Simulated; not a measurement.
Base system: Cs2SnI6 (space group Fm-3m, No. 225; a = 11.5502 Å). Axes: x, y, z lie along the cube axes.

Structures relaxed with DFT with PBEsol, PAW potentials and a 420 eV plane-wave cutoff, no spin-orbit coupling.

Base:

Simulated powder pattern, Cu Kα1, λ = 1.54056 Å (kinematic, ideal powder, no thermal factors, no anomalous dispersion; the 14 strongest lines at most, above 2 %, up to 2θ = 90°):

```tsv
2θ (°)	I/Imax (%)	hkl
13.27	10	(111)
15.33	4.4	(200)
21.75	5.0	(220)
25.56	5.7	(311)
26.71	100	(222)
30.94	82	(400)
44.33	60	(440)
52.51	45	(622)
55.04	21	(444)
64.49	9.7	(800)
71.10	18	(662)
73.24	27	(840)
81.60	20	(844)
87.75	15	(10 2 2)
```

After one change:

Simulated powder pattern, Cu Kα1, λ = 1.54056 Å (kinematic, ideal powder, no thermal factors, no anomalous dispersion; the 14 strongest lines at most, above 2 %, up to 2θ = 90°):

```
2θ (°)  I/Imax (%)
------  ----------
13.30          9.9
15.37          4.4
21.80          5.0
25.62          5.8
26.78          100
31.02           82
44.44           60
52.65           45
55.18           21
64.66          9.7
71.29           18
73.44           27
81.84           20
88.01           15
```

Task: Name the change that was made.
(A) uniaxial strain ε_xx = +5.81 %
(B) isotropic strain +5.47 %
(C) isotropic strain −1.95 %
(D) isotropic strain −0.24 %

Result: D, isotropic strain −0.24 %. Its volume per atom is 42.50 Å³ against 42.80 Å³, and its space group is Fm-3m (No. 225).

No phonon test of stability was made. All final runs are without spin polarisation.
